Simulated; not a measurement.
Base system: Si in the diamond structure (space group Fd-3m, No. 227; a = 5.470 Å). Axes: x, y, z lie along the cube axes.

Level of theory: Kohn–Sham DFT with the PBE functional, run with PAW and 420 eV plane waves, spin-orbit coupling left out.

Perturbation: the cell is stretched by 1.50 % along z with no lateral relaxation, atoms relaxed at fixed cell.

Problem. Predict the stress tensor and what it implies for the stiffness.

Solution. Stress of the strained cell less that of the base (GPa, compression positive):
```
  -0.80    0.00    0.00
   0.00   -0.80    0.00
   0.00    0.00   -2.26
```

Then −Δσ_ii/ε with ε = 0.0150 gives secant stiffness values (nonlinear terms included at this strain): C33 ≈ 151 GPa, C13 ≈ 53 GPa and C23 ≈ 53 GPa.

No phonon test of stability was made.
